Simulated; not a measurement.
Base system: V in the bcc (W type) structure (space group Im-3m, No. 229; a = 2.997 Å).

Structures relaxed with PBE, spin-orbit coupling left out.

Base:

Simulated powder pattern, Mo Kα, λ = 0.71073 Å (kinematic, ideal powder, no thermal factors, no anomalous dispersion; the 14 strongest lines at most, above 2 %, up to 2θ = 40°):

| 2θ (°) | I/Imax (%) | hkl |
|---|---|---|
| 19.31 | 100 | (110) |
| 27.44 | 16 | (200) |
| 33.77 | 31 | (211) |
| 39.19 | 9.0 | (220) |

One thing is altered: a fraction x = 0.75 of the V sites is given to Ta, ordered in a cell of 4 atoms (starting symmetry Immm) and fully relaxed.

Starting cell:

```xyz
4
Lattice="0.0000 0.0000 -3.2449 -3.2449 3.2449 0.0000 4.8673 1.6224 1.6224" Properties=species:S:1:pos:R:3 pbc="T T T"
Ta     0.0000     0.0000     0.0000
V     -1.6224     1.6224    -1.6224
Ta     0.0000     3.2449     0.0000
Ta     1.6224     1.6224    -1.6224
```

After the change:

Simulated powder pattern, Mo Kα, λ = 0.71073 Å (kinematic, ideal powder, no thermal factors, no anomalous dispersion; the 14 strongest lines at most, above 2 %, up to 2θ = 40°):

| 2θ (°) | I/Imax (%) | hkl |
|---|---|---|
| 8.91 | 5.8 | (002) |
| 9.88 | 6.7 | (011) |
| 13.34 | 6.7 | (101) |
| 16.05 | 7.0 | (013) |
| 17.68 | 26 | (020) |
| 17.80 | 100 | (112) |
| 17.88 | 24 | (004) |
| 25.25 | 19 | (024) |
| 25.29 | 9.7 | (200) |
| 30.94 | 21 | (132) |
| 31.03 | 11 | (220) |
| 31.15 | 10 | (204) |
| 31.18 | 19 | (116) |
| 36.04 | 13 | (224) |

The indices refer to each structure's own conventional cell; one index is shown for lines that coincide. The space group is now Immm (No. 71).

Each cell is one ordered arrangement of few atoms, which overstates ordering effects compared with a random alloy. No phonon test of stability was made. Seeded moments were not kept for x(Ta) = 0.75, 4 atoms, Immm and the base. The final runs are not spin-polarised.
